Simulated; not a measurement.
Terminations of the (100) surface of germanium, measured from the surface '1 pair of surface atoms bonded, H on every dangling bond'. Atoms come from or go to: B: alpha boron, C: graphite, Cl: ½ Cl2(g), Ga: alpha gallium, Ge: germanium, H: ½ H2(g), O: ½ O2(g), P: black phosphorus, Sb: rhombohedral Sb, Si: silicon. ΔE is the energy of forming the row's surface from that one (negative: more stable at these reservoirs); the vacuum level's shift is aligned on the shared bottom. No zero-point or thermal terms. These are constructed structures in small cells; real faces may alloy, dewet or reconstruct in larger ones, and not all known structures of the face are among them. Slabs of about 17 Å with all that they carry, Fermi-Dirac smearing of 0.025 eV. Bottom of the slabs: built like the top, H on every dangling bond, free. Relaxed from the named starts with such symmetry as they have, on meshes of like density; energies extrapolated to zero smearing; no spin-orbit coupling, no U. Spin-polarised runs, if any, are marked in brackets, and their order is one that fits the cell; the others ran without spin. Where a second, spin-polarised start was run, the lower counts. A dash marks a value that is undefined for that row (no clear gap, or no work function of a gapped slab) or was not read reliably on its mesh.

All values below come from PBE (plane waves to 420 eV, PAW).

```json
[
 {"surface": "1 pair of surface atoms bonded, P on one of 2 atoms of the third shell, no caps [spin start, no net moment]", "atoms added per 1x1": "-0.5 Ge, -1 H, +0.5 P", "ΔE per 1x1 (eV)": "0.71", "shift of the vacuum level (eV)": "0.25", "work function (eV)": "–"},
 {"surface": "1 pair of surface atoms bonded, Si on the surface atoms and those under them, H on every dangling bond", "atoms added per 1x1": "-2 Ge, +2 Si", "ΔE per 1x1 (eV)": "(withheld)", "shift of the vacuum level (eV)": "-0.02", "work function (eV)": "–"},
 {"surface": "1 pair of surface atoms bonded, Ga on one of 2 atoms under the surface, no caps [spin start, no net moment]", "atoms added per 1x1": "+0.5 Ga, -0.5 Ge, -1 H", "ΔE per 1x1 (eV)": "0.59", "shift of the vacuum level (eV)": "0.06", "work function (eV)": "4.64"},
 {"surface": "1 pair of surface atoms bonded, Si on all surface atoms, Cl on every dangling bond", "atoms added per 1x1": "+1 Cl, -1 Ge, -1 H, +1 Si", "ΔE per 1x1 (eV)": "-1.64", "shift of the vacuum level (eV)": "0.95", "work function (eV)": "–"},
 {"surface": "unpaired: 0 pairs of surface atoms bonded, H on every dangling bond (like top atoms buckled by 1.1 Å)", "atoms added per 1x1": "+1 H", "ΔE per 1x1 (eV)": "0.16", "shift of the vacuum level (eV)": "-0.03", "work function (eV)": "–"},
 {"surface": "1 pair of surface atoms bonded, C on one of 2 atoms under the surface, no caps (2 C–Ge bonds formed)", "atoms added per 1x1": "+0.5 C, -0.5 Ge, -1 H", "ΔE per 1x1 (eV)": "1.83", "shift of the vacuum level (eV)": "-0.08", "work function (eV)": "–"},
 {"surface": "1 pair of surface atoms bonded, Si on one of 2 atoms of the third shell, Cl on every dangling bond", "atoms added per 1x1": "+1 Cl, -0.5 Ge, -1 H, +0.5 Si", "ΔE per 1x1 (eV)": "-1.35", "shift of the vacuum level (eV)": "1.53", "work function (eV)": "–"},
 {"surface": "1 pair of surface atoms bonded, Ga on one of 2 atoms of the third shell, no caps [spin start, no net moment]", "atoms added per 1x1": "+0.5 Ga, -0.5 Ge, -1 H", "ΔE per 1x1 (eV)": "0.52", "shift of the vacuum level (eV)": "-0.07", "work function (eV)": "4.58"},
 {"surface": "1 pair of surface atoms bonded, OH on every dangling bond", "atoms added per 1x1": "+1 O", "ΔE per 1x1 (eV)": "(withheld)", "shift of the vacuum level (eV)": "0.33", "work function (eV)": "–"},
 {"surface": "1 pair of surface atoms bonded, Sb on one of 2 atoms of the third shell, H on every dangling bond [spin start, no net moment]", "atoms added per 1x1": "-0.5 Ge, +0.5 Sb", "ΔE per 1x1 (eV)": "(withheld)", "shift of the vacuum level (eV)": "-0.45", "work function (eV)": "–"},
 {"surface": "1 pair of surface atoms bonded, Sb on one of 2 surface atoms (three bonds, no cap there), H on every dangling bond elsewhere", "atoms added per 1x1": "-0.5 Ge, -0.5 H, +0.5 Sb", "ΔE per 1x1 (eV)": "-0.10", "shift of the vacuum level (eV)": "0.12", "work function (eV)": "–"},
 {"surface": "1 pair of surface atoms bonded, B on one of 2 atoms of the third shell, Cl on every dangling bond [spin start, no net moment]", "atoms added per 1x1": "+0.5 B, +1 Cl, -0.5 Ge, -1 H", "ΔE per 1x1 (eV)": "-0.50", "shift of the vacuum level (eV)": "1.65", "work function (eV)": "6.33"}
]
```

Task: Fill in the missing entries.

Result: 
- 1 pair of surface atoms bonded, Si on the surface atoms and those under them, H on every dangling bond, ΔE per 1x1 (eV): 0.01
- 1 pair of surface atoms bonded, OH on every dangling bond, ΔE per 1x1 (eV): -2.48
- 1 pair of surface atoms bonded, Sb on one of 2 atoms of the third shell, H on every dangling bond [spin start, no net moment], ΔE per 1x1 (eV): 0.40
